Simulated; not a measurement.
The parent structure is ZnCu₂GeS₄ (space group I-4, No. 82; a = 5.360 Å, c = 10.650 Å). Axes: x, y, z lie along a, b, c of the conventional cell.

All numbers come from PBE/PAW, no spin-orbit coupling.

It is then changed as follows: an isotropic linear strain of +1.43 %, atoms relaxed at fixed cell.

Question: Predict the stress tensor and what it implies for the stiffness.

Answer: Stress of the strained cell less that of the base (GPa, compression positive):
```
  -2.80    0.00    0.00
   0.00   -2.80    0.00
   0.00    0.00   -2.82
```

Then B = −ΔP/(ΔV/V₀) with ΔV/V₀ = 0.0435 gives secant stiffness values (nonlinear terms included at this strain): B (at held cell shape, above the free-shape value) ≈ 64 GPa.

As a check, the harmonic strain energy −½ V₀ Δσ:ε is 7.2 meV/atom; the computed energy rise is 7.6 meV/atom.

Stability against distortions was not tested. All final runs are without spin polarisation.
